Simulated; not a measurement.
Band structure of Os (P1, 4 atoms in the cell).

```
Os
1.0
    2.72300     0.00000     0.00000
   -1.36150     2.35819     0.00000
    0.00000     0.00000     8.76128
Os
4
Direct
  0.01802   0.99857   0.99969
  0.99018   0.00573   0.50599
  0.32346   0.65794   0.24801
  0.66834   0.33776   0.74630
```

Computed with PBE, PAW files (plane waves).

Settings: kpoints.mp_grid.grid = 7 7 2; hamiltonian.xc = pbe; hamiltonian.pseudopotentials = {kind: paw} (the program's default PAW files); scf.occupations.method = gaussian; scf.occupations.width = 0.1 eV; kpoints.band_path.npoints = 8.

The starting cell was generated: these elements placed on a structure prototype, without a prior relaxation; it need not be a known phase or ordering of this composition. Its atoms were displaced at random from the sites of space group no. 194. Spin-orbit coupling is off. Spin polarisation is off.

Levels in eV from the Fermi level, bands 29 to 36:
| point | 29 | 30 | 31 | 32 | 33 | 34 | 35 | 36 |
|---|---|---|---|---|---|---|---|---|
| Γ | -2.44 | -2.35 | -2.30 | -0.72 | -0.63 | 0.00 | 0.12 | 0.22 |
| M | -0.64 | 0.47 | 1.55 | 2.40 | 2.43 | 2.54 | 2.65 | 2.88 |
| K | -1.28 | -1.20 | 0.29 | 0.50 | 1.57 | 1.67 | 1.80 | 1.86 |
| A | -2.63 | -2.60 | -1.92 | -1.74 | -0.25 | -0.22 | -0.18 | 0.01 |
| L | -0.72 | -0.64 | 1.29 | 1.44 | 2.42 | 2.53 | 2.84 | 2.85 |
| H | -1.25 | -1.19 | -0.17 | -0.08 | 1.73 | 1.81 | 2.11 | 2.15 |

Bands cross the Fermi level along this path, so the cell is metallic at this level.

Keys are those of the program.
